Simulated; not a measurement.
Subject: the energy of the planar defects of cell A: its excess over the perfect crystal divided by two times its cross-section, so a mean of the two. Reaction: 24 Al (fcc) → cell A.

Cell A: a periodic cell of Al (fcc, Fm-3m) with two planar defects parallel to (311), composition Al24, 13.5 Å² in cross-section and 29.6 Å long, its in-plane vectors held at the host's; spin state with PBE: run without spin, k-point mesh 17×10×2.
```
CELL_PARAMETERS angstrom
      2.85750     0.00000     0.00000
      1.42875     4.73862     0.00000
      0.00000     0.00000    29.59806
ATOMIC_POSITIONS crystal
  Al 0.07172 0.93190 0.00017
  Al 0.28331 0.39166 0.04155
  Al 0.58452 0.84681 0.08280
  Al 0.84327 0.30219 0.12398
  Al 0.12286 0.75698 0.16533
  Al 0.39208 0.21213 0.20644
  Al 0.66853 0.66666 0.24778
  Al 0.93775 0.12180 0.28890
  Al 0.21734 0.57660 0.33025
  Al 0.47609 0.03198 0.37142
  Al 0.77730 0.48712 0.41267
  Al 0.98888 0.94689 0.45405
  Al 0.57172 0.43190 0.95405
  Al 0.78331 0.89166 0.91267
  Al 0.08452 0.34681 0.87142
  Al 0.34327 0.80219 0.83025
  Al 0.62286 0.25698 0.78890
  Al 0.89208 0.71213 0.74778
  Al 0.16853 0.16666 0.70644
  Al 0.43775 0.62180 0.66533
  Al 0.71734 0.07660 0.62398
  Al 0.97609 0.53198 0.58280
  Al 0.27730 0.98712 0.54155
  Al 0.48888 0.44689 0.50017
```

Reference: Al (fcc, Fm-3m), 1 atom in the cell, the relaxed perfect crystal repeated, atoms not moved again, k-point mesh 17×10×37 on the run's own vectors.

Computed with an electronic-structure code (plane waves, PAW), the program's default PAW set, cutoff 420 eV, 500 eV for r2SCAN. The structures are at rest with PBE, within the held lattices; other levels are single points on them. Neutral cells; Fermi-Dirac smearing of at most 0.10 eV in the solids, energies taken to zero width. The lattices are those relaxed with PBE, so at other levels the solids can be strained, which adds to the spread. Larger cells are relaxed from a start prepared with the learned potential CHGNet till forces fall under 0.03 eV/Å, which some starts already meet. A dispersion term (D3(BJ), or D4 for r2SCAN) was computed beside these levels and is taken off wherever the name lacks it. Nuclei at rest; no vibrational terms. No structure search was made; lower ones may exist. Values are for these cell sizes. The meshes may leave some tens of mJ/m² unsettled. Cell A has symmetry P2₁/c within 0.02 Å and got no random move, so less symmetric positions, which may lie lower, weren't tried. Values are rounded to 10 mJ/m².

Q: What value does r2SCAN give?

A: 310 mJ/m², for 24 Al (fcc) → cell A.

Q: How does the value move with the functional?

A: 
| Functional | value (mJ/m²) | less r2SCAN |
|---|---|---|
| PBE | 220 | -90 |

The levels shown span 90 mJ/m², from PBE (220) to r2SCAN (310).

The program is a quantum-chemistry and plane-wave code.
